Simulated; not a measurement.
Convergence study of the plane-wave cutoff for ZnS (R3m, 2 atoms in the cell)

```xyz
2
Lattice="0.0000 2.7185 2.7185 2.7185 0.0000 2.7185 2.7185 2.7185 0.0000" Properties=species:S:1:pos:R:3 pbc="T T T"
Zn     0.0289     0.0289     0.0289
S      1.3593     1.3593     1.3593
```

Computed with PBE (plane waves, PAW).

Base settings: basis.ecutwfc = 420 eV; kpoints.mp_grid.grid = 8 8 8; hamiltonian.xc = pbe; hamiltonian.pseudopotentials = {kind: paw} (the program's default PAW files); scf.occupations.method = fermi_dirac; scf.occupations.width = 0.02 eV.

The second cell is the first with its lattice scaled by 0.98.

The mesh stays at the base's, so the ladder's end is converged at best in this setting alone.

The first pressure column holds the program's estimate of the finite-basis (Pulay) stress, which hides part of the cutoff error; the other is without it.

Only quantities that move along the ladder and can be compared are tabulated.

The count of work is k-points × plane waves × bands × iterations; it is no time. 

The starting cell has typed, rounded lattice constants, without a prior relaxation at this level. Its lattice was rescaled by up to half a per cent. One atom was moved a little off its site on purpose.

Steps (basis.ecutwfc): 145 eV; 170 eV; 190 eV; 210 eV; 230 eV; 250 eV; 295 eV; 335 eV; 380 eV; 420 eV; 460 eV; 505 eV; 565 eV; 630 eV; 735 eV; 840 eV; 1010 eV.

Q: What is the coarsest basis.ecutwfc that holds the free energy within 1 meV/atom of the last step, with all finer ones?

A: 460 eV, at 0.31 of the last step's count of work; the step before is off by 1.7 meV/atom.

Q: What is the coarsest basis.ecutwfc that holds the energy of the compressed cell less the first within 0.5 meV/atom of the last step, with all finer ones?

A: 380 eV, at 0.22 of the last step's count of work; the step before is off by 1.1 meV/atom.

Q: What is the coarsest basis.ecutwfc that holds the pressure without the Pulay estimate within 0.5 GPa of the last step, with all finer ones?

A: 380 eV, at 0.22 of the last step's count of work; the step before is off by 0.81 GPa.

| basis.ecutwfc | free energy less the last step's (meV/atom) | energy of the compressed cell less the first (meV/atom) | pressure (GPa) | pressure without the Pulay estimate (GPa) | largest difference of a force vector from the last step's (eV/Å) | count of work / last |
|---|---|---|---|---|---|---|
| 145 eV | 18565.11 | -87.76 | -5.21 | -449.82 | 0.002 | 0.088 |
| 170 eV | 8535.78 | 37.92 | 2.90 | -236.10 | 0.025 | 0.083 |
| 190 eV | 4573.31 | 57.22 | -0.49 | -143.82 | 0.052 | 0.12 |
| 210 eV | 2455.23 | -3.82 | 0.81 | -88.94 | 0.034 | 0.11 |
| 230 eV | 1238.71 | 15.49 | 1.00 | -52.62 | 0.004 | 0.13 |
| 250 eV | 587.84 | 24.33 | 1.38 | -29.37 | 0.003 | 0.14 |
| 295 eV | 81.65 | 21.23 | 0.64 | -5.44 | 0.001 | 0.19 |
| 335 eV | 12.39 | 20.70 | 0.45 | -0.48 | 0.000 | 0.19 |
| 380 eV | 3.24 | 19.90 | 0.37 | 0.25 | 0.000 | 0.22 |
| 420 eV | 1.69 | 19.62 | 0.34 | 0.27 | 0.000 | 0.26 |
| 460 eV | 0.77 | 19.58 | 0.33 | 0.29 | 0.000 | 0.31 |
| 505 eV | 0.29 | 19.57 | 0.33 | 0.31 | 0.000 | 0.36 |
| 565 eV | 0.11 | 19.56 | 0.33 | 0.33 | 0.000 | 0.43 |
| 630 eV | 0.06 | 19.56 | 0.33 | 0.33 | 0.000 | 0.50 |
| 735 eV | 0.04 | 19.56 | 0.33 | 0.33 | 0.000 | 0.64 |
| 840 eV | 0.02 | 19.56 | 0.33 | 0.33 | 0.000 | 0.77 |
| 1010 eV | 0.00 | 19.55 | 0.33 | 0.33 | 0.000 | 1.0 |

The energy difference between the two cells stays within 1 meV/atom of the last step's from 380 eV on, the total only from 460 eV on: much of the error is common to both cells and cancels.

At the lowest cutoff the pressure without the Pulay estimate lies 450 GPa under the last step's, the usual sign of Pulay stress in an incomplete plane-wave basis.

Keys are those of the program.
